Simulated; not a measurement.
Where the default PAW files enter, the runs use the earlier of the program's two default sets.

# Evanescent states of AgCl (Fm-3m, rock salt, 2 atoms a cell, 21.3 Å³ an atom) along the normal of (111)

These are r2SCAN (plane waves, PAW) values and carry that method's errors.

No gap correction and no spin-orbit coupling.

Energies count from the valence-band top; κ is the least over a 12×12 mesh across the current.

```json
[
 {"E (eV)": "0.04", "κ (1/Å)": "0.082", "where": "off Γ"},
 {"E (eV)": "0.14", "κ (1/Å)": "0.139", "where": "off Γ"},
 {"E (eV)": "0.23", "κ (1/Å)": "0.177", "where": "off Γ"},
 {"E (eV)": "0.32", "κ (1/Å)": "0.205", "where": "off Γ"},
 {"E (eV)": "0.41", "κ (1/Å)": "…", "where": "off Γ"},
 {"E (eV)": "0.49", "κ (1/Å)": "…", "where": "Γ"},
 {"E (eV)": "0.58", "κ (1/Å)": "…", "where": "Γ"},
 {"E (eV)": "0.68", "κ (1/Å)": "…", "where": "Γ"},
 {"E (eV)": "0.77", "κ (1/Å)": "…", "where": "Γ"},
 {"E (eV)": "0.85", "κ (1/Å)": "…", "where": "Γ"},
 {"E (eV)": "0.94", "κ (1/Å)": "…", "where": "Γ"},
 {"E (eV)": "1.03", "κ (1/Å)": "…", "where": "Γ"},
 {"E (eV)": "1.12", "κ (1/Å)": "0.154", "where": "Γ"},
 {"E (eV)": "1.22", "κ (1/Å)": "0.134", "where": "Γ"},
 {"E (eV)": "1.30", "κ (1/Å)": "0.109", "where": "Γ"},
 {"E (eV)": "1.40", "κ (1/Å)": "0.075", "where": "Γ"}
]
```

Problem. Some entries are withheld; supply them.

Solution. 
- 0.41, κ (1/Å): 0.228
- 0.49, κ (1/Å): 0.238
- 0.58, κ (1/Å): 0.230
- 0.68, κ (1/Å): 0.221
- 0.77, κ (1/Å): 0.210
- 0.85, κ (1/Å): 0.199
- 0.94, κ (1/Å): 0.186
- 1.03, κ (1/Å): 0.171
